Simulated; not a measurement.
Start from NbN in the rock salt structure (space group Fm-3m, No. 225).

```
NbN
1.0
    0.00000     2.20561     2.20561
    2.20561     0.00000     2.20561
    2.20561     2.20561     0.00000
N Nb
1 1
Direct
  0.00000   0.00000   0.00000
  0.50000   0.50000   0.50000
```

Computed with r2SCAN/PAW, spin-orbit coupling left out.

Before the change:

The band gap is zero and the volume per atom is 10.73 Å³. The gap character is absent.

The change: Y takes the place of Nb on all its sites; the structure is relaxed again.

Tabulated Pauling electronegativity and covalent radius: Nb 1.60, 1.64 Å; Y 1.22, 1.90 Å.

Question: How does this affect the band gap?

Answer: The band gap changes from zero to 0.58 eV.

Question: Predict the new volume per atom.

Answer: The volume per atom grows by 3.94 Å³ (10.73 Å³ → 14.67 Å³).

Question: What happens to the gap character?

Answer: The gap character goes from absent to indirect, Γ → X.

Question: What does the calculation give for the electron mass after the change?

Answer: The electron mass is 1.3 mₑ along k, 0.15 mₑ across (at X).

Question: What does the calculation give for the hole mass after the change?

Answer: The hole mass (degenerate bands, along [100]) amounts to 0.17, 1.1, 1.1 mₑ (at Γ).

Masses are band curvatures over ±0.01 Å⁻¹ around the edge. Along k means along the line from Γ to the band edge. Whether these cells are dynamically stable was not tested. All final runs are without spin polarisation.
